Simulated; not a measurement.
Bader charge (e) of the atoms of the slab's upper half, from the top down, for a constructed model of the (0001) surface of hcp Mg, a layer of Pt in place of the second plane (bottom of the slab: a bare face, its two planes held).

Computed with PBE (plane waves to 420 eV, PAW).

Set-up: 6 atoms, 12.9 Å thick at the start; mesh 13x13x1; 0.1 eV smearing; dipole correction on; 2 atoms held, the rest relaxed; held to the start's symmetry, so lower structures may exist; no spin, no spin-orbit, no U. It is one candidate, not shown to be the stable structure of the face.

```json
[
 {"atom": "Mg6", "depth (Å)": "0.00", "Bader charge (e)": "1.12"},
 {"atom": "Pt5", "depth (Å)": "1.95", "Bader charge (e)": "-2.16"},
 {"atom": "Mg4", "depth (Å)": "3.91", "Bader charge (e)": "1.17"}
]
```
